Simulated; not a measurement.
```yaml
crystal:
  lattice:
    - [4.40354, 0.00000, 0.00000]
    - [0.00000, 6.21988, 0.00000]
    - [0.00000, 0.00000, 32.70417]
  atoms:
    - { symbol: Al, position: [0.00000, 0.98734, 0.00284] }
    - { symbol: Sb, position: [0.50000, 0.22862, 0.00265] }
    - { symbol: Al, position: [0.50000, 0.47639, 0.06940] }
    - { symbol: Sb, position: [0.00000, 0.72519, 0.06847] }
    - { symbol: Al, position: [0.00000, 0.97677, 0.13591] }
    - { symbol: Sb, position: [0.50000, 0.22650, 0.13647] }
    - { symbol: Al, position: [0.50000, 0.47706, 0.20346] }
    - { symbol: Sb, position: [0.00000, 0.72694, 0.20346] }
    - { symbol: Al, position: [0.00000, 0.97677, 0.27101] }
    - { symbol: Sb, position: [0.50000, 0.22650, 0.27045] }
    - { symbol: Al, position: [0.50000, 0.47639, 0.33752] }
    - { symbol: Sb, position: [0.00000, 0.72519, 0.33845] }
    - { symbol: Al, position: [0.00000, 0.98734, 0.40408] }
    - { symbol: Sb, position: [0.50000, 0.22862, 0.40427] }
    - { symbol: Cd, position: [0.50000, 0.49020, 0.47317] }
    - { symbol: Te, position: [0.00000, 0.77837, 0.47592] }
    - { symbol: Cd, position: [0.00000, 0.01510, 0.55144] }
    - { symbol: Te, position: [0.50000, 0.29182, 0.55199] }
    - { symbol: Cd, position: [0.50000, 0.51239, 0.62795] }
    - { symbol: Te, position: [0.00000, 0.78991, 0.62730] }
    - { symbol: Cd, position: [0.00000, 0.01048, 0.70346] }
    - { symbol: Te, position: [0.50000, 0.28829, 0.70346] }
    - { symbol: Cd, position: [0.50000, 0.51239, 0.77897] }
    - { symbol: Te, position: [0.00000, 0.78991, 0.77962] }
    - { symbol: Cd, position: [0.00000, 0.01510, 0.85548] }
    - { symbol: Te, position: [0.50000, 0.29182, 0.85493] }
    - { symbol: Cd, position: [0.50000, 0.49020, 0.93375] }
    - { symbol: Te, position: [0.00000, 0.77837, 0.93100] }
```

Method: PBE (plane waves to 420 eV, PAW). Spin–orbit coupling is left out; with elements this heavy it can move edges by tenths of an eV. Its k-point mesh 6×4×1, Fermi–Dirac width 0.01 eV.

Problem. This cell holds two materials in layers. Name them, and give its gap and band alignment.

Solution. A (110) superlattice of 7 layers of AlSb and 7 of CdTe (both in the zinc blende type), in-plane lattice that of AlSb; the cell holds Al7Sb7Cd7Te7; the substrate's cell, relaxed on its own mesh, departs from cubic by 0.1 %. Offsets are the edge of CdTe less that of AlSb.
| Item | Value |
|---|---|
| strain of bulk CdTe held on this lattice, in plane and along the normal | -5.89 and -6.01 %, then +5.99 % |
| PBE gap of the superlattice over the mesh and listed points off it | 0.71 eV |
| valence offset, CdTe less AlSb (PBE) | -0.08 eV |
| conduction offset, CdTe less AlSb (PBE) | -0.86 eV |
| alignment (PBE) | type II (staggered) |
